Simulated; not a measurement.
Consider the following.

```xyz
4
Lattice="3.8488 0.0000 0.0000 0.0000 3.8488 0.0000 0.0000 0.0000 18.2254" Properties=species:S:1:pos:R:3 pbc="T T T"
Sn     1.9244     0.0000    10.2879
Sn     0.0000     1.9244     7.9375
O      0.0000     0.0000     9.1127
O      1.9244     1.9244     9.1127
```

All values below come from PBE, rigid bands (plane waves, PAW, scalar-relativistic). Geometry: cell and atoms relaxed with PBE.

Q: Predict the electron conductivity mass (n e² τ/σ) at 300 K, by direction if it differs.

A: 0.93 mₑ for dilute electrons, the same in both in-plane directions. This is a single SnO sheet with vacuum along z, so nothing is conducted across it.

Q: What conductivity effective mass do dilute holes have at 300 K?

A: 6.9 mₑ in the plane.

Q: And the band gap?

A: 3.03 eV at this level; semilocal functionals usually fall short of the measured gap.

Rigid bands, one relaxation time for all states, no polarons. Spin-orbit coupling is left out.
